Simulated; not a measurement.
# rock-salt LiF (1 1 1) on diamond (1 1 1) (film strained to the substrate, started from cuts of the bulks and a machine-learned relaxation; metallic without spin polarisation, gapped with it)

A periodic stack without vacuum, rock-salt LiF (1 1 1) on diamond (1 1 1) (film strained to the substrate, started from cuts of the bulks and a machine-learned relaxation; metallic without spin polarisation, gapped with it): substrate slab C56, film F15Li12, surface cells [[-2, 2], [-2, 0]] and [[1, -2], [2, -1]], film strained by +1.4 and +1.4 %, outermost planes C/C and F/F as cut, which need not be the usual terminations and can put a slab off its formula.

The start was prepared with a machine-learned potential, and the result is one local minimum, with the in-plane cell held and forces under 0.04 eV/Å; the film can end far from its bulk form.

These are PBE (plane waves to 420 eV, PAW) values and carry that method's errors. No spin–orbit coupling; PBE gaps are too small against experiment. The geometry and the potential slope are from a run without spin polarisation, which is not the lowest state here. Its k-point mesh 5×5×1, Fermi–Dirac width 0.05 eV.

| Property | Value |
|---|---|
| interface area | 22.1 Å² |
| period | 28.50 Å |
| gaps between the outermost planes at the two interfaces | 1.09 and 1.09 Å |
| C–F contacts across the interfaces within 1.22 times the sum of covalent radii | 3, mean 1.35 Å |
| spin-polarised check at this geometry | keeps a moment of 0.99 μB per cell, energy -0.25 eV, and opens a gap of 0.40 eV on the mesh |
| slope of the mean potential energy in the substrate | -8.9 MV/cm × e |

```
Li12C56F15
1.0
    5.04698    -0.00060    -0.19980
    2.52347     4.37393    -0.11337
    1.99862     1.56535    28.44289
C F Li
56 15 12
Direct
  0.05968   0.14428   0.05942
  0.78295   0.12081   0.05062
  0.05959   0.81449   0.05940
  0.34567   0.83886   0.05183
  0.05703   0.21420   0.10937
  0.58501   0.20144   0.10426
  0.05700   0.71317   0.10934
  0.53231   0.72719   0.10591
  0.72097   0.87252   0.12441
  0.21997   0.87517   0.12990
  0.72096   0.38066   0.12444
  0.23600   0.36985   0.12228
  0.72145   0.85579   0.17939
  0.22339   0.85583   0.18188
  0.72143   0.35959   0.17945
  0.23018   0.35351   0.17894
  0.39153   0.51539   0.19841
  0.89225   0.51642   0.19708
  0.39165   0.01694   0.19833
  0.88749   0.01826   0.19798
  0.39106   0.49706   0.25254
  0.89167   0.49817   0.25180
  0.39115   0.99904   0.25238
  0.88841   0.99940   0.25222
  0.05697   0.15931   0.27000
  0.55716   0.15846   0.27075
  0.05673   0.65924   0.27026
  0.55789   0.65890   0.27022
  0.05671   0.14121   0.32408
  0.55733   0.13986   0.32489
  0.05652   0.64090   0.32464
  0.55753   0.64065   0.32463
  0.72421   0.79990   0.34315
  0.22258   0.80345   0.34249
  0.72515   0.30073   0.34245
  0.22258   0.30080   0.34243
  0.72416   0.78110   0.39795
  0.22200   0.78588   0.39681
  0.72502   0.28211   0.39646
  0.22281   0.28211   0.39645
  0.39005   0.44425   0.41278
  0.89319   0.43689   0.41600
  0.38996   0.94614   0.41552
  0.88725   0.94616   0.41552
  0.38770   0.43132   0.46450
  0.89466   0.41445   0.47263
  0.39099   0.92884   0.47061
  0.88446   0.92889   0.47060
  0.06923   0.05859   0.49133
  0.54313   0.11157   0.48892
  0.05661   0.58784   0.48538
  0.55512   0.58775   0.48542
  0.16983   0.83805   0.54461
  0.44879   0.28105   0.54243
  0.14181   0.56441   0.53532
  0.47642   0.56433   0.53540
  0.53045   0.10523   0.58285
  0.09551   0.97435   0.58637
  0.88923   0.53051   0.63161
  0.89698   0.14548   0.70006
  0.25680   0.50814   0.69882
  0.53597   0.86928   0.70022
  0.55902   0.47906   0.78323
  0.89495   0.81485   0.78351
  0.22702   0.14875   0.78331
  0.23184   0.78560   0.86628
  0.56028   0.11457   0.86713
  0.89240   0.45596   0.86547
  0.90059   0.09135   0.94537
  0.22391   0.42717   0.94607
  0.50930   0.77054   0.01238
  0.60016   0.51821   0.66983
  0.89534   0.81573   0.66763
  0.19105   0.22125   0.66795
  0.22650   0.82780   0.74842
  0.56114   0.15699   0.74819
  0.89208   0.49167   0.75596
  0.89379   0.12665   0.83364
  0.23303   0.46326   0.83324
  0.55902   0.79908   0.83494
  0.56107   0.37750   0.91891
  0.95276   0.76972   0.91697
  0.17297   0.16114   0.91607
```
